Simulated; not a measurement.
```
CELL_PARAMETERS angstrom
      4.06308     0.00000     0.00000
     -2.03154     3.51873     0.00000
      0.00000     0.00000    60.33664
ATOMIC_POSITIONS crystal
  Ga 0.00000 0.00000 0.99963
  As 0.00000 0.00000 0.04090
  Ga 0.33333 0.66667 0.05462
  As 0.33333 0.66667 0.09584
  Ga 0.66667 0.33333 0.10958
  As 0.66667 0.33333 0.15082
  Ga 0.00000 0.00000 0.16456
  As 0.00000 0.00000 0.20580
  Ga 0.33333 0.66667 0.21954
  As 0.33333 0.66667 0.26078
  Ga 0.66667 0.33333 0.27452
  As 0.66667 0.33333 0.31577
  Ga 0.00000 0.00000 0.32950
  As 0.00000 0.00000 0.37075
  Ga 0.33333 0.66667 0.38448
  As 0.33333 0.66667 0.42573
  Ga 0.66667 0.33333 0.43946
  As 0.66667 0.33333 0.48070
  Ga 0.00000 0.00000 0.49443
  As 0.00000 0.00000 0.53568
  Ga 0.33333 0.66667 0.54940
  As 0.33333 0.66667 0.59065
  Ga 0.66667 0.33333 0.60437
  As 0.66667 0.33333 0.64562
  Ga 0.00000 0.00000 0.65934
  As 0.00000 0.00000 0.70060
  Ga 0.33333 0.66667 0.71433
  As 0.33333 0.66667 0.75561
  Ga 0.66667 0.33333 0.76931
  As 0.66667 0.33333 0.81032
  In 0.00000 0.00000 0.82823
  P  0.00000 0.00000 0.87065
  In 0.33333 0.66667 0.88638
  P  0.33333 0.66667 0.92890
  In 0.66667 0.33333 0.94466
  P  0.66667 0.33333 0.98745
```

Levels used, each named beside its values: PBE (plane waves to 420 eV, PAW); r2SCAN (plane waves to 500 eV, PAW); HSE06 (plane waves to 420 eV, PAW); HSE06 with spin-orbit coupling (plane waves to 420 eV, PAW). Geometries and values that name no level are of the first. Values not marked SOC have no spin–orbit coupling; PBE gaps are too small against experiment. Its k-point mesh 9×9×1, Fermi–Dirac width 0.01 eV. HSE06 ran on meshes of its own (6×6×1, 6×6×2); its edges and gaps are taken over the mesh and over extra points off it, mostly where PBE has its edges.

**Question.** This cell holds two materials in layers. Name them, and give its gap and band alignment.

**Answer.** A (111) superlattice of 15 double layers of GaAs and 3 of InP (both in the zinc blende type), in-plane lattice that of GaAs; the cell holds Ga15As15In3P3. Offsets are the edge of InP less that of GaAs.
The strain of bulk InP held on this lattice, in plane and along the normal is -3.59 %, then +2.09 %. The PBE gap of the superlattice over the mesh and listed points off it is under 0.05 eV, a closing that comes from PBE's small gaps together with the built-in field of strained (111) layers, which tilts the bands and can bring the gap of a superlattice below that of either material; the HSE06 gap of the superlattice over the mesh and listed points off it is 0.60 eV. The r2SCAN gap of the superlattice over the mesh and listed points off it is 0.25 eV and the HSE06+SOC gap of the superlattice over the mesh and listed points off it comes out as 0.48 eV. The valence offset with the HSE06 line-up comes out as -0.04 eV, the conduction offset with the HSE06 line-up comes out as +0.21 eV and the valence offset (r2SCAN) comes out as 0.00 eV. The conduction offset (r2SCAN) is +0.29 eV. The valence offset (HSE06+SOC) is -0.12 eV. The conduction offset (HSE06+SOC) is +0.21 eV and the alignment (HSE06+SOC) is type I (straddling).
